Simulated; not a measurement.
A set of related cells and their work function (top / bottom face where they differ).

Cell A: a slab of Rh (fcc, Fm-3m) cut along (111), 33 atoms, hexagonal cell of 5.42 Å (25.4 Å²), symmetry P3m1 within 0.02 Å, 16.5 Å thick under 16 Å of vacuum, in-plane vectors held at the crystal's; planes from bottom to top: Rh4 × 8 | C; added, foreign or displaced atoms, above the top plane: C bound to 3 Rh at 1.90 Å; spin state with PBE: run without spin, k-point mesh 8×8×1.
```
Rh32C
1.0
    5.41916     0.00000     0.00000
    2.70958     4.69313     0.00000
    0.00000     0.00000    32.93309
Rh C
32 1
Cartesian
  5.41960   1.56412   8.04990
  2.70914   1.56412   8.04990
  6.77395   3.91094   8.05092
  4.06437   3.91145   8.04990
  0.00040   0.00023  10.21702
  2.70918   0.00023  10.21702
  1.35479   2.34610  10.21702
  4.06437   2.34656  10.21667
  1.35479   0.78219  12.41692
  4.06437   0.78169  12.41665
  2.70914   3.12900  12.41665
  5.41959   3.12900  12.41665
  5.41881   1.56458  14.63976
  2.70993   1.56458  14.63976
  6.77395   3.91094  14.63911
  4.06437   3.91053  14.63976
 -0.00071  -0.00041  16.85426
  2.71029  -0.00041  16.85426
  1.35479   2.34738  16.85426
  4.06437   2.34656  16.85675
  1.35479   0.78219  19.07827
  4.06437   0.78478  19.06699
  2.71182   3.12746  19.06699
  5.41691   3.12746  19.06699
  5.41718   1.56551  21.26935
  2.71155   1.56551  21.26935
  6.77395   3.91094  21.25869
  4.06437   3.90866  21.26935
 -0.04414  -0.02549  23.56011
  2.75372  -0.02549  23.56011
  1.35479   2.39754  23.56011
  4.06437   2.34656  23.42574
  1.35479   0.78219  24.55238
```

Cell B: a slab of Rh (fcc, Fm-3m) cut along (111), 9 atoms, hexagonal cell of 2.71 Å (6.4 Å²), symmetry P3m1 within 0.02 Å, 16.8 Å thick under 16 Å of vacuum, in-plane vectors held at the crystal's; planes from bottom to top: Rh × 8 | C; added, foreign or displaced atoms, above the top plane: C bound to 3 Rh at 1.94 Å; spin state with PBE: run without spin, k-point mesh 20×20×1.
```yaml
crystal:
  lattice:
    - [2.70958, 0.00000, 0.00000]
    - [1.35479, 2.34656, 0.00000]
    - [0.00000, 0.00000, 32.93309]
  atoms:
    - { symbol: Rh, position: [0.66667, 0.66667, 0.24413] }
    - { symbol: Rh, position: [0.00000, 0.00000, 0.31004] }
    - { symbol: Rh, position: [0.33333, 0.33333, 0.37674] }
    - { symbol: Rh, position: [0.66667, 0.66667, 0.44418] }
    - { symbol: Rh, position: [0.00000, 0.00000, 0.51133] }
    - { symbol: Rh, position: [0.33333, 0.33333, 0.57853] }
    - { symbol: Rh, position: [0.66667, 0.66667, 0.64466] }
    - { symbol: Rh, position: [0.00000, 0.00000, 0.71856] }
    - { symbol: C, position: [0.33333, 0.33333, 0.75321] }
```

Plane-wave PAW calculations with the program, its default PAW set, cutoff 420 eV, 500 eV for r2SCAN. The structures are at rest with PBE, within the held lattices; other levels are single points on them. Neutral cells; Fermi-Dirac smearing of at most 0.10 eV in the solids, energies taken to zero width. The lattices are those relaxed with PBE, so at other levels the solids can be strained, which adds to the spread. Larger cells are relaxed from a start prepared with the learned potential CHGNet, on a coarser mesh till forces fall under 0.03 eV/Å, which some starts already meet. Cells are local rest points, mostly with their start's symmetry. No correction for cell size. Spin-orbit coupling is left out. A dispersion term ran beside these levels; it doesn't touch the electrons. Vacuum level less Fermi level; the slabs are metallic.

Problem. Predict the work function (top / bottom face where they differ) (eV) of each cell with PBE.

Solution. 
| cell | PBE |
|---|---|
| A | 5.62 / 5.15 |
| B | 5.77 / 5.14 |

With PBE the top face's value of B exceeds that of A by 0.15 eV.

Problem. And at the other levels?

Solution. 
| cell | r2SCAN |
|---|---|
| A | 5.68 / 5.14 |
| B | 5.88 / 5.14 |

With r2SCAN the top face's value of B exceeds that of A by 0.2 eV.
